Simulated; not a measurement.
Unnamed-code run on Zr3Sc (P6_3/mmc, 8 atoms in the cell): self-consistent single point.

Level of theory: LDA (PW92) with spin-orbit coupling, PAW files made with PBE (plane waves; the unnamed code).

```xyz
8
Lattice="6.5200 0.0000 0.0000 -3.2600 5.6465 0.0000 0.0000 0.0000 5.1277" Properties=species:S:1:pos:R:3 pbc="T T T"
Zr    -1.6243     4.7021     1.2819
Zr     4.8843     0.9444     3.8458
Zr     1.6357     0.9444     3.8458
Zr     1.6243     4.7021     1.2819
Zr     0.0000     1.8888     1.2819
Zr     3.2600     3.7577     3.8458
Sc     0.0000     3.7643     3.8458
Sc     3.2600     1.8822     1.2819
```

Reference input (self-consistent single point, DFT, LDA (PW92), plane waves, PAW files made with PBE): basis.ecutwfc = 420 eV; kpoints.mp_grid.grid = 3 3 4; hamiltonian.xc = lda; hamiltonian.pseudopotentials = {kind: paw} (the program's default PAW files); scf.occupations.method = fermi_dirac; scf.occupations.width = 0.1 eV. This run's input differs from it in these lines:

Unnamed-code input:
```diff
@@ -24,3 +24,6 @@
     paw: { folder: ./paw }
-    kind: paw
+    kind: paw_fr
+magnetization:
+  noncollinear: true
+  spin_orbit: true
 scf:
```

Output, abridged:

```
SCF iter   1: F=—  HF=-28648.802475 eV  |F-HF|=—  |Δ(HF+E_count)|=         —  Δρ=2.89e-2  dr2=2.13e0  dr2_m=0.00e0 (ungated)  ethr=3.10e-3  |M|=0.00e0 ∫|m|=0.00e0 μB  |m|>n=0.0e0 m-floor=0.0e0 τ_xc=0.0e0  β_m=0.30  ⟨swp⟩=6.2  Hψ=2562  notcnv=0
all-band conjugate gradients solve this SCF's bands
preconditioner: auto → Kerker (q_TF=auto, 2.429 Å⁻¹)
spin=Noncollinear: Kerker preconditioning applied to the charge; magnetization (m_x, m_y, m_z) channels mix plain (no charge-response kernel on spin).
   [... lines left out ...]
SCF iter   7: F=—  HF=-28648.050896 eV  |F-HF|=—  |Δ(HF+E_count)|=   6.24e-5  Δρ=1.61e-5  dr2=8.27e-7  dr2_m=0.00e0 (ungated)  ethr=4.66e-9  |M|=0.00e0 ∫|m|=0.00e0 μB  |m|>n=0.0e0 m-floor=0.0e0 τ_xc=0.0e0  β_m=0.98  ⟨swp⟩=2.2  Hψ=1070  notcnv=0
SCF iter   8: F=-28648.050896 eV  HF=-28648.050896 eV  |F-HF|=5.32e-9  |Δ(HF+E_count)|=   3.03e-7  Δρ=2.48e-6  dr2=1.30e-8  dr2_m=0.00e0 (ungated)  ethr=1.06e-10  |M|=0.00e0 ∫|m|=0.00e0 μB  |m|>n=0.0e0 m-floor=0.0e0 τ_xc=0.0e0  ⟨swp⟩=6.1  Hψ=1988  notcnv=0
SCF 1 converged in 8 iterations: F = -28648.050896 eV  dr2 = 1.30e-8
Magnetization: |M| = 0.0000 μB,  M = (+0.0000, +0.0000, +0.0000) μB
Absolute magnetization: 0.0000 μB (∫|m|)
  site 0: m = (+0.0000, +0.0000, +0.0000) μB, |m| = 0.0000 μB  (R = 1.31 Å)
  site 1: m = (+0.0000, +0.0000, +0.0000) μB, |m| = 0.0000 μB  (R = 1.31 Å)
  site 2: m = (+0.0000, +0.0000, +0.0000) μB, |m| = 0.0000 μB  (R = 1.31 Å)
  site 3: m = (+0.0000, +0.0000, +0.0000) μB, |m| = 0.0000 μB  (R = 1.31 Å)
  site 4: m = (+0.0000, +0.0000, +0.0000) μB, |m| = 0.0000 μB  (R = 1.31 Å)
  site 5: m = (+0.0000, +0.0000, +0.0000) μB, |m| = 0.0000 μB  (R = 1.31 Å)
  site 6: m = (+0.0000, +0.0000, +0.0000) μB, |m| = 0.0000 μB  (R = 1.31 Å)
  site 7: m = (+0.0000, +0.0000, +0.0000) μB, |m| = 0.0000 μB  (R = 1.31 Å)
Free energy (F): -28648.050896 eV
   [... lines left out ...]
Fermi energy:    12.332835 eV
   [... lines left out ...]
  atom   8  Sc    -0.00000000    -0.00000000     0.00000000
--- Stress (GPa, compression-positive) ---
       -7.135544       0.000000       0.000000
        0.000000      -7.135544       0.000000
        0.000000       0.000000      -6.181943
  P = ⅓ Tr σ = -6.8177 GPa (-68.177 kbar)
  The stress holds the Pulay correction. Without it, at fixed plane waves, as pw.x and ABINIT print it: P = -6.8285 GPa
```

The run converged in 8 iterations. Against the reference run the pressure stays at -6.82 GPa and the largest force stays at 0.092 eV/Å.

The starting cell comes from a database of computed structures (which also holds hypothetical and non-ambient phases and stackings), without a prior relaxation at this level. With a pressure of about -7 GPa the cell is away from its equilibrium volume at this level. The unnamed code's pressure includes its estimate of the finite-basis (Pulay) stress.

Cost on one core of a shared machine: roughly 40 s.
